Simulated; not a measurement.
## How the smallest direct gap on the k points sampled of antifluorite K₂S moves with the method

No measured value is used here.

### Question
Put these levels in order of the smallest direct gap on the k points sampled that they give for antifluorite K₂S, smallest first: G0W0@HSE06, G0W0@PBEsol, Hartree–Fock.

### Answer
G0W0@PBEsol (4.15 eV), G0W0@HSE06 (4.77 eV), Hartree–Fock (9.20 eV)

At these levels the smallest gap is indirect and lower: G0W0@PBEsol 4.00, Hartree–Fock 9.02, G0W0@HSE06 4.61 eV. Computed values are for a static lattice.  G0W0@HSE06: GW on a hybrid start was not checked against another program. Values are at the measured cell. The program's density-functional and Hartree–Fock values are scalar-relativistic unless marked +SOC, with PAW data made under PBE.
